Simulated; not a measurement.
End structure of the (001) surface of tetragonal HfO2 (a metastable polymorph) in its 1x1 cell (cut with top plane O, bottom plane O), outermost plane spacing 1.02 Å in the ideal cut:

```yaml
crystal:
  lattice:
    - [3.60437, 0.00000, 0.00000]
    - [0.00000, 3.60437, 0.00000]
    - [0.00000, 0.00000, 29.00000]
  atoms:
    - { symbol: O, position: [0.50000, 0.00000, 0.28382] }
    - { symbol: Hf, position: [0.50000, 0.50000, 0.31592] }
    - { symbol: O, position: [0.00000, 0.50000, 0.34764] }
    - { symbol: O, position: [0.50000, 0.00000, 0.37529] }
    - { symbol: Hf, position: [0.00000, 0.00000, 0.40827] }
    - { symbol: O, position: [0.00000, 0.50000, 0.44196] }
    - { symbol: O, position: [0.50000, 0.00000, 0.46613] }
    - { symbol: Hf, position: [0.50000, 0.50000, 0.50000] }
    - { symbol: O, position: [0.00000, 0.50000, 0.53387] }
    - { symbol: O, position: [0.50000, 0.00000, 0.55804] }
    - { symbol: Hf, position: [0.00000, 0.00000, 0.59173] }
    - { symbol: O, position: [0.00000, 0.50000, 0.62471] }
    - { symbol: O, position: [0.50000, 0.00000, 0.65236] }
    - { symbol: Hf, position: [0.50000, 0.50000, 0.68408] }
    - { symbol: O, position: [0.00000, 0.50000, 0.71618] }
```

Slab: 15 atoms, Hf5O10, 12.6 Å thick at the start; k 7x7x1, smearing 0.025 eV, dipole-corrected; all atoms relaxed; held to the start's symmetry, so lower structures may exist; no spin, no spin-orbit, no U.

### Question
Predict the surface energy (mean of both faces) from the program with PBE.

### Answer
1.10 J/m²

### Question
Give the electron affinity (the ionisation potential less the bulk band gap) at the level PBE.

### Answer
2.99 eV

### Question
Give the ionisation potential (bulk valence edge below the top vacuum level) at the level PBE.

### Answer
7.66 eV
